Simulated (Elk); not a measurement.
## Converging the k-point mesh at a smearing width of 0.05 eV: Hf (P-3m1, 2 atoms in the cell)

```
Hf
1.0
    1.60298    -2.77643     0.00000
    1.60298     2.77643     0.00000
    0.00000     0.00000     5.07525
Hf
2
Direct
  0.33333   0.66667   0.25985
  0.66667   0.33333   0.75000
```

Computed with PBE, all-electron FP-LAPW, Elk's shipped species files, default APW+lo basis (Elk).

Base settings: xctype = 20; swidth = 0.00367493 Ha; ngridk = 7 7 4; rmtscf = 0.99; maxscl = 100.

In this ladder: swidth = 0.00183747 Ha.

The second cell is the first with its lattice scaled by 0.98.

Only quantities that move along the ladder and can be compared are tabulated.

The starting cell has typed, rounded lattice constants, without a prior relaxation at this level. Its lattice was rescaled by up to half a per cent. One atom was moved a little off its site on purpose. Values depend on the basis (sphere radii, cutoffs, local orbitals), which need not be converged.

Steps (ngridk): 4 4 3; 5 5 3; 6 6 4; 7 7 4; 9 9 5; 11 11 6; 13 13 7; 16 16 9; 19 19 11; 23 23 13; 28 28 16.

Q: What is the coarsest ngridk that holds the energy of the compressed cell less the first within 2 meV/atom of the last step, with all finer ones?

A: 13 13 7; the step before is off by 2.8 meV/atom.

Q: What is the coarsest ngridk that holds the free energy within 5 meV/atom of the last step, with all finer ones?

A: 7 7 4; the step before is off by 9.7 meV/atom.

```tsv
ngridk	free energy less the last step's (meV/atom)	energy of the compressed cell less the first (meV/atom)
4 4 3	24.15	36.97
5 5 3	-0.56	26.91
6 6 4	9.73	40.83
7 7 4	3.17	31.04
9 9 5	-0.70	33.45
11 11 6	-0.36	38.74
13 13 7	0.01	36.33
16 16 9	0.21	35.32
19 19 11	-0.29	35.69
23 23 13	0.16	35.65
28 28 16	0.00	35.90
```
